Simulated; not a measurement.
A 108-atom cell of extra electron seeded on Ti in anatase TiO2, charge −1, off equilibrium (a step of a relaxation). Method: PBE, PAW (plane waves to 420 eV). Γ-point k-points, spin-polarised from a moment of 1 μB. The relaxation began from host sites, with small random moves.

```
108
Lattice="11.396 0.000 0.000 0.000 11.396 0.000 0.000 0.000 9.701" Properties=species:S:1:pos:R:3 pbc="T T T"
Ti    -0.021     0.002    -0.024
Ti     0.019     1.887     2.457
Ti     1.938    -0.034     7.284
Ti     1.904     1.903     4.866
O     -0.028    -0.012     2.041
O     -0.004     0.004     7.658
O      0.020     1.957     0.443
O     -0.010     1.903     4.427
O      1.911    -0.015     5.255
O      1.969     0.008     9.254
O      1.891     1.863     2.841
O      1.903     1.891     6.832
Ti     0.032     3.755     0.028
Ti    -0.007     5.705     2.447
Ti     1.897     3.796     7.287
Ti     1.905     5.704     4.863
O      0.013     3.812     2.046
O      0.007     3.797     7.706
O      0.006     5.714     0.447
O     -0.003     5.702     4.457
O      1.901     3.800     5.267
O      1.901     3.794     9.288
O      1.905     5.700     2.862
O      1.903     5.701     6.867
Ti    -0.004     7.619    -0.002
Ti    -0.004     9.513     2.443
Ti     1.907     7.588     7.285
Ti     1.905     9.499     4.840
O     -0.001     7.588     2.061
O      0.000     7.593     7.712
O      0.018     9.430     0.395
O     -0.007     9.482     4.420
O      1.902     7.606     5.275
O      1.912     7.592     9.290
O      1.903     9.522     2.817
O      1.889     9.502     6.883
Ti     3.770    -0.037    -0.012
Ti     3.805     1.899     2.407
Ti     5.713     0.001     7.254
Ti     5.691     1.897     4.843
O      3.809    -0.003     1.990
O      3.817    -0.004     7.644
O      3.796     1.915     0.414
O      3.798     1.906     4.423
O      5.699     0.002     5.242
O      5.685    -0.007     9.257
O      5.703     1.898     2.825
O      5.693     1.906     6.844
Ti     3.807     3.798     0.004
Ti     3.794     5.696     2.426
Ti     5.697     3.797     7.277
Ti     5.694     5.693     4.850
O      3.795     3.800     2.020
O      3.797     3.805     7.687
O      3.799     5.690     0.422
O      3.799     5.705     4.446
O      5.700     3.796     5.260
O      5.701     3.799     9.275
O      5.697     5.699     2.847
O      5.700     5.698     6.859
Ti     3.795     7.593    -0.004
Ti     3.807     9.492     2.418
Ti     5.700     7.602     7.272
Ti     5.691     9.491     4.842
O      3.804     7.598     2.014
O      3.801     7.598     7.686
O      3.790     9.495     0.407
O      3.793     9.491     4.429
O      5.695     7.598     5.259
O      5.697     7.599     9.281
O      5.697     9.494     2.839
O      5.695     9.492     6.845
Ti     7.610    -0.009     0.014
Ti     7.603     1.904     2.418
Ti     9.493    -0.042     7.272
Ti     9.493     1.901     4.864
O      7.596    -0.006     1.991
O      7.589     0.006     7.658
O      7.593     1.899     0.415
O      7.600     1.895     4.429
O      9.484    -0.010     5.280
O      9.452    -0.013     9.267
O      9.495     1.916     2.823
O      9.511     1.921     6.865
Ti     7.606     3.792    -0.007
Ti     7.591     5.700     2.427
Ti     9.504     3.795     7.286
Ti     9.494     5.702     4.855
O      7.592     3.806     2.012
O      7.593     3.798     7.691
O      7.588     5.700     0.415
O      7.597     5.702     4.442
O      9.493     3.804     5.269
O      9.489     3.794     9.288
O      9.489     5.702     2.858
O      9.497     5.694     6.871
Ti     7.599     7.588    -0.004
Ti     7.600     9.494     2.413
Ti     9.495     7.591     7.285
Ti     9.489     9.489     4.835
O      7.598     7.596     2.013
O      7.596     7.601     7.687
O      7.596     9.494     0.411
O      7.598     9.491     4.432
O      9.490     7.603     5.273
O      9.485     7.602     9.291
O      9.488     9.513     2.843
O      9.506     9.485     6.892
```

Question: Which atoms (counted from 1) feel the largest forces, and how much energy is released by the end of this relaxation?

Answer: 
| atom | Fx | Fy | Fz | size (eV/Å) |
|---|---|---|---|---|
| O31 | -0.04 | 1.97 | 0.14 | 1.98 |
| O7 | -0.05 | -1.94 | -0.32 | 1.97 |
| O10 | -1.81 | 0.00 | 0.28 | 1.83 |
| Ti13 | -0.38 | 1.48 | -0.08 | 1.53 |
| O82 | 1.34 | 0.06 | 0.37 | 1.39 |
| Ti37 | 1.28 | 0.48 | 0.26 | 1.39 |
Relaxation lowers the energy by 0.44 eV. This is not the energy of forming a polaron: at this level the extra electron ends spread over the Ti atoms, not held on the one where it was seeded, and the forces mostly undo the random moves.
